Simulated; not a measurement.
Base system: BeTe in the rock salt structure (space group Fm-3m, No. 225; a = 5.371 Å; a hypothetical phase, not in the database extracts checked; relaxed with 0.1 eV smearing). Axes: x, y, z lie along the cube axes.

Level of theory: r2SCAN (PAW; 500 eV plane waves; no spin-orbit coupling), earlier PAW set.

Strains are applied to the cell and any free atomic positions relax.

One change was made to it. Results:

The energy rises by 4.5 meV/atom; the shortest interatomic distance decreases by 0.0504 Å, from 2.686 Å to 2.635 Å.

What was done to the base?
A. isotropic strain −0.86 %
B. tensor shear ε_xz = +2.05 %
C. strain tensor (xx, yy, zz, yz, xz, xy) = (−0.84, +0.49, −1.88, −0.75, +0.06, +0.65) %

C, strain tensor (xx, yy, zz, yz, xz, xy) = (−0.84, +0.49, −1.88, −0.75, +0.06, +0.65) %. For comparison, the shortest interatomic distance in the other runs: tensor shear ε_xz = +2.05 % gives 2.686 Å; isotropic strain −0.86 % gives 2.662 Å.

Stability against distortions was not tested. The final runs are not spin-polarised.
